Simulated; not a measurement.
**Pt with two functionals, biaxial strain −2.23 %, plane normal [001], relaxed out of plane**

Start from Pt in the fcc (Cu type) structure (space group Fm-3m, No. 225; a = 3.972 Å; relaxed with 0.1 eV smearing). Axes: x, y, z lie along the cube axes.

(Cell as relaxed with PBE.)

Levels (PAW, earlier PAW set): PBE (420 eV, no spin-orbit coupling); r2SCAN (500 eV, spin-orbit coupling left out).

Each level relaxes its own structure.

```csv
base,PBE,r2SCAN
volume per atom,15.66 Å³,15.31 Å³
lattice parameter a,3.972 Å,3.942 Å
band gap,zero,zero
```

One thing is altered: biaxial strain −2.23 %, plane normal [001], relaxed out of plane (Cartesian); in-plane vectors clamped, the third vector and the atoms free.

| quantity | PBE | r2SCAN |
|---|---|---|
| energy relative to the base (free energy F) | +12 meV/atom | +13 meV/atom |
| shortest interatomic distance | 2.746 Å | 2.725 Å |
| ratio −ε⊥/ε∥ | 1.40 | 1.42 |
| pressure (mean of the normal stresses, compression positive) | 4.0 GPa | 4.3 GPa |

PBE's energy relative to the base lies 0.4 meV/atom below r2SCAN's; PBE's shortest interatomic distance lies 0.021 Å above r2SCAN's (0.8 %); PBE's pressure lies 0.3 GPa below r2SCAN's. Neither level is exact; r2SCAN is the comparison here, not a measurement.

No phonon test of stability was made. The final runs are not spin-polarised.
